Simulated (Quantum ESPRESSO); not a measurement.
# Refining one setting for the (100) slab of Sr2Mg (cut from a parent of space group no. 140; 12 atoms in the cell)

```yaml
crystal:
  lattice:
    - [7.10617, 0.00000, 0.00000]
    - [0.00000, 8.68940, 0.00000]
    - [0.00000, 0.00000, 17.23580]
  atoms:
    - { symbol: Sr, position: [0.50000, 0.16619, 0.29009] }
    - { symbol: Sr, position: [0.00000, 0.33381, 0.70991] }
    - { symbol: Sr, position: [0.50000, 0.33381, 0.54227] }
    - { symbol: Sr, position: [0.00000, 0.16619, 0.45773] }
    - { symbol: Sr, position: [0.00000, 0.66619, 0.54227] }
    - { symbol: Sr, position: [0.50000, 0.83381, 0.45773] }
    - { symbol: Sr, position: [0.00000, 0.83381, 0.29009] }
    - { symbol: Sr, position: [0.50000, 0.66619, 0.70991] }
    - { symbol: Mg, position: [0.25000, 0.00000, 0.62609] }
    - { symbol: Mg, position: [0.75000, 0.00000, 0.62609] }
    - { symbol: Mg, position: [0.75000, 0.50000, 0.37391] }
    - { symbol: Mg, position: [0.25000, 0.50000, 0.37391] }
```

Method of the run: LDA (PZ), GBRV 1.5 ultrasoft (LDA) pseudopotentials (plane waves; Quantum ESPRESSO 7.5).

The starting cell comes from a database of computed structures (which also holds hypothetical and non-ambient phases and stackings), without a prior relaxation at this level. The slab is cut from that crystal, and its faces are unrelaxed. Its lattice was rescaled in the plane by a random factor within 2.5 % of one. Without a gap this mesh is coarse (it stands for a supercell whose shortest in-plane vector is 17 Å).

Held fixed: ecutwfc = 40 Ry; ecutrho = 200 Ry; occupations = smearing; smearing = marzari-vanderbilt; degauss = 0.0073499 Ry; potentials = {Sr: sr_lda_v1.uspp.F.UPF, Mg: mg_lda_v1.4.uspp.F.UPF}; K_POINTS = automatic 3 2 1 0 0 0; conv_thr = 1e-10 Ry; mixing_beta = 0.4.

ΔF is the free energy per atom less that of the last row (22.0).

The series runs over vacuum between outermost atoms (Å) = 3.0; 4.0; 5.0; 6.0; 8.0; 10.0; 12.0; 15.0; 18.0; 22.0.

**Question.** From which setting on does the largest force stay within 0.02 eV/Å of the last one?

**Answer.** From vacuum between outermost atoms (Å) = 8.0 on; the one before it is off by 0.058 eV/Å. The value it settles on is 0.313 eV/Å at this level of theory and with the other settings as held.

```tsv
vacuum between outermost atoms (Å)	ΔF (meV/atom)	largest force (eV/Å)	plane waves	iterations
3.0	-232.0	0.314	18241	13
4.0	-123.7	0.190	20057	14
5.0	-57.2	0.162	21845	14
6.0	-23.0	0.255	23617	15
8.0	-1.96	0.319	27145	16
10.0	0.06	0.317	30743	14
12.0	0.06	0.314	34319	16
15.0	-0.01	0.313	39659	15
18.0	0.00	0.313	45023	15
22.0	0.00	0.313	52169	15
```

Left out of this page: 1 run of the series outside the window shown, repeating another row's setting, or not comparable.
